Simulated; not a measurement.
Terminations of the (0001) surface of hcp Hf, measured from the surface 'clean 1x1'. Atoms come from or go to: Hf: hcp Hf, Ir: fcc Ir, Mo: bcc Mo, Ni: fcc Ni, ferromagnetic, Ru: hcp Ru, Si: silicon, Sn: beta tin, Ti: hcp Ti, V: bcc V, Zn: hcp Zn. ΔE is the energy of forming the row's surface from that one (negative: more stable at these reservoirs); the vacuum level's shift is aligned on the shared bottom. No zero-point or thermal terms. These are constructed structures in small cells; real faces may alloy, dewet or reconstruct in larger ones, and not all known structures of the face are among them. Slabs of about 12 Å with all that they carry, Fermi-Dirac smearing of 0.1 eV. Bottom of the slabs: a bare face, its two planes held. Relaxed from the named starts with such symmetry as they have, on meshes of like density; energies extrapolated to zero smearing; no spin-orbit coupling, no U. Spin-polarised runs, if any, are marked in brackets, and their order is one that fits the cell; the others ran without spin. A dash marks a value that is undefined for that row (no clear gap, or no work function of a gapped slab) or was not read reliably on its mesh.

Calculation: PBE (plane waves to 420 eV, PAW).

```json
[
 {"surface": "a layer of Ir in place of the second plane", "atoms added per 1x1": "-1 Hf, +1 Ir", "ΔE per 1x1 (eV)": "-0.83", "shift of the vacuum level (eV)": "-0.41", "work function (eV)": "3.92"},
 {"surface": "a layer of Ni in place of the second plane [spin, 0.2 μB a cell]", "atoms added per 1x1": "-1 Hf, +1 Ni", "ΔE per 1x1 (eV)": "-0.14", "shift of the vacuum level (eV)": "-0.24", "work function (eV)": "4.10"},
 {"surface": "a pseudomorphic layer of Sn in the host's stacking", "atoms added per 1x1": "+1 Sn", "ΔE per 1x1 (eV)": "-0.88", "shift of the vacuum level (eV)": "0.21", "work function (eV)": "4.53"},
 {"surface": "a layer of Mo in place of the second plane", "atoms added per 1x1": "-1 Hf, +1 Mo", "ΔE per 1x1 (eV)": "0.59", "shift of the vacuum level (eV)": "-0.36", "work function (eV)": "3.97"},
 {"surface": "a layer of Ru in place of the second plane", "atoms added per 1x1": "-1 Hf, +1 Ru", "ΔE per 1x1 (eV)": "-0.36", "shift of the vacuum level (eV)": "-0.32", "work function (eV)": "4.01"},
 {"surface": "a pseudomorphic layer of Zn in the host's stacking", "atoms added per 1x1": "+1 Zn", "ΔE per 1x1 (eV)": "-0.31", "shift of the vacuum level (eV)": "-0.47", "work function (eV)": "3.86"},
 {"surface": "a pseudomorphic layer of Mo in the host's stacking", "atoms added per 1x1": "+1 Mo", "ΔE per 1x1 (eV)": "___", "shift of the vacuum level (eV)": "-0.13", "work function (eV)": "4.20"},
 {"surface": "a pseudomorphic layer of Ti in the host's stacking", "atoms added per 1x1": "+1 Ti", "ΔE per 1x1 (eV)": "0.21", "shift of the vacuum level (eV)": "-0.29", "work function (eV)": "4.04"},
 {"surface": "a pseudomorphic layer of V in the host's stacking [spin, 2.3 μB a cell]", "atoms added per 1x1": "+1 V", "ΔE per 1x1 (eV)": "___", "shift of the vacuum level (eV)": "-0.82", "work function (eV)": "3.51"},
 {"surface": "a layer of Zn in place of the second plane", "atoms added per 1x1": "-1 Hf, +1 Zn", "ΔE per 1x1 (eV)": "0.37", "shift of the vacuum level (eV)": "-0.15", "work function (eV)": "4.19"},
 {"surface": "a layer of V in place of the second plane [spin, 0.8 μB a cell]", "atoms added per 1x1": "-1 Hf, +1 V", "ΔE per 1x1 (eV)": "0.67", "shift of the vacuum level (eV)": "-0.27", "work function (eV)": "4.06"},
 {"surface": "a pseudomorphic layer of Si in the host's stacking", "atoms added per 1x1": "+1 Si", "ΔE per 1x1 (eV)": "___", "shift of the vacuum level (eV)": "0.82", "work function (eV)": "5.15"}
]
```

Task: Fill in the missing entries.

Result: 
- a pseudomorphic layer of Mo in the host's stacking, ΔE per 1x1 (eV): 1.35
- a pseudomorphic layer of V in the host's stacking [spin, 2.3 μB a cell], ΔE per 1x1 (eV): 0.81
- a pseudomorphic layer of Si in the host's stacking, ΔE per 1x1 (eV): 0.00
